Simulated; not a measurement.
# Effect of x(O) = 0.25, 8 atoms, Pmm2 on HgS

The parent structure is HgS in the zinc blende structure (space group F-43m, No. 216; a = 5.992 Å).

The other end (x = 1) is HgO in the zinc blende structure (space group F-43m, No. 216; a hypothetical phase, not in the database extracts checked): 18.53 Å³/atom, gap zero; this end may not be an ambient phase.

It is then changed as follows: a fraction x = 0.25 of the S sites is given to O, ordered in a cell of 8 atoms (starting symmetry Pmm2) and fully relaxed.

Computed with an electronic-structure code, PBE, PAW, cutoff 420 eV, scalar-relativistic without spin-orbit coupling, earlier PAW set. k-mesh 8×4×6 (Γ-centred); smearing 0.05 eV (Fermi–Dirac), for the changed cell.

The volume per atom drops by 2.464 Å³ (26.89 Å³ → 24.42 Å³) and the density rises by 0.59 g/cm³, from 7.18 g/cm³ to 7.77 g/cm³. The shortest interatomic distance shrinks by 0.268 Å, from 2.594 Å to 2.326 Å and the band gap remains zero. The mixing energy comes out as +0.02 eV/atom (to 0.01 eV only: unlike meshes or grids) (against an end that may be hypothetical) and the deviation of the volume from the linear (Vegard-type) interpolation comes out as -1.5 %. The mean first-shell distances is S–Hg 2.581 Å (end compound 2.594 Å), O–Hg 2.337 Å (end compound 2.292 Å).

Final structure:

```xyz
8
Lattice="4.1113 0.0000 0.0000 0.0000 8.2410 0.0000 0.0000 0.0000 5.7665" Properties=species:S:1:pos:R:3 pbc="T T T"
S      2.0556     0.0000     4.3564
S      0.0000     6.0297     1.4274
O      2.0556     4.1205     4.2796
S      0.0000     2.2112     1.4274
Hg     0.0000     0.0000     0.1852
Hg     2.0556     6.0550     2.9876
Hg     0.0000     4.1205     5.4150
Hg     2.0556     2.1860     2.9876
```

Each cell is one ordered arrangement of few atoms, which overstates ordering effects compared with a random alloy. With Hg present, leaving out spin-orbit coupling can change the band edges. Stability against distortions was not tested. All final runs are without spin polarisation. Gaps under 0.05 eV, about the width of the smearing, are given as zero. The zero or small gap of Hg4S3O, HgS and HgO can change with the level of theory.
